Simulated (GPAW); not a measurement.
Worked example: self-consistent single point of Ga2HgTe4 (I-4, 7 atoms in the cell) in GPAW

Computed with PBEsol, GPAW PAW datasets PBEsol (made by gpaw-setup) (plane waves; GPAW).

The input file:

```python
from ase import Atoms
from ase.units import GPa
from gpaw import GPAW

atoms = Atoms(['Ga', 'Ga', 'Hg', 'Te', 'Te', 'Te', 'Te'],
              cell=[[-3.101610, 3.101610, 5.958955],
                    [3.101610, -3.101610, 5.958955],
                    [3.101610, 3.101610, -5.958955]],
              scaled_positions=[[0.500000, 0.500000, 0.000000],
                                [0.250000, 0.750000, 0.500000],
                                [0.000000, 0.000000, 0.000000],
                                [0.607940, 0.136920, 0.020480],
                                [0.863080, 0.883560, 0.471020],
                                [0.116440, 0.587460, 0.979520],
                                [0.412540, 0.392060, 0.528980]],
              pbc=True)

calc = GPAW(mode={'name': 'pw', 'ecut': 600},
            xc='PBEsol',
            kpts=(3, 3, 3),
            occupations={'name': 'fermi-dirac', 'width': 0.01},
            nbands=-4,
            convergence={'density': 1e-05, 'bands': -2},
            symmetry={'symmorphic': False, 'tolerance': 0.0005},
            maxiter=150,
            txt='-')

atoms.calc = calc

energy = atoms.get_potential_energy()
print('Energy (eV):', round(energy, 6))
forces = atoms.get_forces()
print('Forces (eV/Ang):')
print(forces.round(5))
stress = atoms.get_stress()
print('Stress (GPa, Voigt):', (stress / GPa).round(4))
```

Output, abridged:

```
Input parameters:
  convergence: {bands: -2,
                density: 1e-05}
  kpts: [3 3 3]
  maxiter: 150
  mode: {ecut: 600,
         name: pw}
  nbands: -4
  occupations: {name: fermi-dirac,
                width: 0.01}
  symmetry: {symmorphic: False,
             tolerance: 0.0005}
  xc: PBEsol

species:
  Ga:
    name: Gallium
    Z: 31.0
    valence: 3
    core: 28
    charge: 0.0
    file: Ga.PBEsol.gz

    # Using partial waves for Ga as LCAO basis

  Hg:
    name: Mercury
    Z: 80.0
    valence: 18
    core: 62
    charge: 0.0
    file: Hg.PBEsol.gz

    # Using partial waves for Hg as LCAO basis

  Te:
    name: Tellurium
    Z: 52.0
    valence: 6
    core: 46
    charge: 0.0
    file: Te.PBEsol.gz

    # Using partial waves for Te as LCAO basis

Reference energy: -1377546.793658  # eV

Spin-paired calculation

Convergence criteria:
 Maximum [total energy] change in last 3 cyles: 0.0005 eV / valence electron
 Maximum integral of absolute [dens]ity change: 1e-05 electrons / valence electron
 Maximum integral of absolute [eigenst]ate change: 4e-08 eV^2 / valence electron
 Maximum number of scf [iter]ations: 150

Symmetries present (total): 4
Symmetries with fractional translations: 0
27 k-points: 3 x 3 x 3 Monkhorst-Pack grid
6 k-points in the irreducible part of the Brillouin zone
       k-points in crystal coordinates                weights
   0:     0.00000000    0.00000000    0.00000000          1/27
   1:     0.33333333   -0.33333333    0.00000000          4/27
   2:     0.33333333   -0.33333333    0.33333333          4/27
   3:     0.33333333    0.00000000    0.00000000          8/27
   4:     0.33333333    0.33333333   -0.33333333          2/27
   5:     0.33333333    0.33333333    0.33333333          8/27

Wave functions: Plane wave expansion
  Cutoff energy: 600.000 eV
  Number of coefficients (min, max): 7626, 7679
  Pulay-stress correction: 0.000000 eV/Ang^3 (de/decut=0.000000)

Occupation numbers: Fermi-Dirac:
  width: 0.0100  # eV

Eigensolver

Densities:
  Coarse grid: 42*42*42 grid
  Fine grid: 84*84*84 grid
  Total Charge: 0.000000

Density mixing:
  Method: separate
  Backend: pulay
  Linear mixing parameter: 0.05
  old densities: 5
  Damping of long wavelength oscillations: 50

Hamiltonian:
  XC and Coulomb potentials evaluated on a 84*84*84 grid
  External potential:
    NoExternalPotential

XC parameters: PBEsol with 2 nearest neighbor stencil

Number of atoms: 7
Number of atomic orbitals: 36
Number of bands in calculation: 28
Number of valence electrons: 48
Bands to converge: 26

Density initialized from atomic densities
  28 bands from LCAO basis set

Atomic positions and initial magnetic moments

Positions:
   0 Ga     0.000000    0.000000    5.958955    ( 0.0000,  0.0000,  0.0000)
   1 Ga     3.101610    0.000000    2.979477    ( 0.0000,  0.0000,  0.0000)
   2 Hg     0.000000    0.000000    0.000000    ( 0.0000,  0.0000,  0.0000)
   3 Te    -1.397399    1.524441    4.316548    ( 0.0000,  0.0000,  0.0000)
   4 Te     1.524441    1.397399    7.601362    ( 0.0000,  0.0000,  0.0000)
   5 Te     4.499009    1.577169   -1.642407    ( 0.0000,  0.0000,  0.0000)
   6 Te     1.577169    1.704211    1.642407    ( 0.0000,  0.0000,  0.0000)

Unit cell:
           periodic     x           y           z      points  spacing
  1. axis:    yes   -3.101610    3.101610    5.958955    42     0.1310
  2. axis:    yes    3.101610   -3.101610    5.958955    42     0.1310
  3. axis:    yes    3.101610    3.101610   -5.958955    42     0.1044

  Lengths:   7.399264   7.399264   7.399264
  Angles:  130.434576 130.434576  72.712972

Effective grid spacing dv^(1/3) = 0.1457

     iter     time        total  log10-change:
                         energy   eigst   dens
iter:   1 --:--:--   -24.531862   -0.05
iter:   2 --:--:--   -24.473269   -1.04  -1.17
iter:   3 --:--:--   -24.247745   -0.97  -1.20
iter:   4 --:--:--   -24.461272   -1.40  -1.51
iter:   5 --:--:--   -24.224517   -1.71  -1.66
iter:   6 --:--:--   -24.218014   -2.49  -2.18
iter:   7 --:--:--   -24.249484   -2.75  -2.21
iter:   8 --:--:--   -24.212168   -2.43  -2.14
iter:   9 --:--:--   -24.206116   -3.89  -2.50
iter:  10 --:--:--   -24.208822c  -4.07  -2.68
iter:  11 --:--:--   -24.210089c  -3.79  -2.52
iter:  12 --:--:--   -24.206045c  -3.44  -2.49
iter:  13 --:--:--   -24.206243c  -4.54  -2.93
iter:  14 --:--:--   -24.206080c  -3.88  -2.94
iter:  15 --:--:--   -24.205787c  -4.80  -2.89
   [... 3 lines left out ...]
iter:  19 --:--:--   -24.205752c  -5.20  -3.26
iter:  20 --:--:--   -24.205752c  -6.37  -3.64
iter:  21 --:--:--   -24.205750c  -6.28  -3.72
iter:  22 --:--:--   -24.205751c  -6.99  -3.81
iter:  23 --:--:--   -24.205760c  -6.57  -3.84
iter:  24 --:--:--   -24.205755c  -7.66c -3.93
iter:  25 --:--:--   -24.205746c  -6.46  -3.99
iter:  26 --:--:--   -24.205745c  -7.21  -4.19
iter:  27 --:--:--   -24.205745c  -7.40c -4.23
iter:  28 --:--:--   -24.205745c  -7.42c -4.44
iter:  29 --:--:--   -24.205745c  -7.46c -4.50
iter:  30 --:--:--   -24.205745c  -8.50c -4.63
iter:  31 --:--:--   -24.205745c  -8.41c -4.67
iter:  32 --:--:--   -24.205745c  -8.13c -4.81
iter:  33 --:--:--   -24.205745c  -8.53c -4.95
iter:  34 --:--:--   -24.205745c  -8.74c -5.11c

Converged after 34 iterations.

Dipole moment: (2.786374, -2.786374, -0.000000) |e|*Ang

Energy contributions relative to reference atoms: (reference = -1377546.793658)

Kinetic:        +64.755155
Potential:      -58.396059
External:        +0.000000
XC:             -28.960181
Entropy (-ST):   -0.000000
Local:           -1.604659
SIC:             +0.000000
--------------------------
Free energy:    -24.205745
Extrapolated:   -24.205745

Showing only first 2 kpts
 Kpt  Band  Eigenvalues  Occupancy
  0    22      3.79698    2.00000
  0    23      3.79698    2.00000
  0    24      4.51517    0.00000
  0    25      5.51900    0.00000

  1    22      3.12260    2.00000
  1    23      3.50075    2.00000
  1    24      5.62923    0.00000
  1    25      5.73401    0.00000

Fermi level: 4.08921

Gap: 0.718 eV
Transition (v -> c):
  (s=0, k=0, n=23, [0.00, 0.00, 0.00]) -> (s=0, k=0, n=24, [0.00, 0.00, 0.00])
No difference between direct/indirect transitions
Energy (eV): -24.205745

Forces in eV/Ang:
  0 Ga    0.00000    0.00000    0.00000
  1 Ga    0.00000    0.00000    0.00000
  2 Hg    0.00000    0.00000    0.00000
  3 Te   -0.00276    0.07992   -0.03042
  4 Te    0.07992    0.00276    0.03042
  5 Te    0.00276   -0.07992   -0.03042
  6 Te   -0.07992   -0.00276    0.03042

Stress tensor:
     0.005867     0.000000     0.000000
     0.000000     0.005867    -0.000000
     0.000000    -0.000000     0.006568
Stress (GPa, Voigt): [ 0.94    0.94    1.0524 -0.      0.      0.    ]
```

The run converged in 34 iterations. GPAW prints stress with tension positive.

The starting cell comes from a database of computed structures (which also holds hypothetical and non-ambient phases and stackings), without a prior relaxation at this level. Spin-orbit coupling is off.

Cost on one core of a shared machine: roughly 60 s.
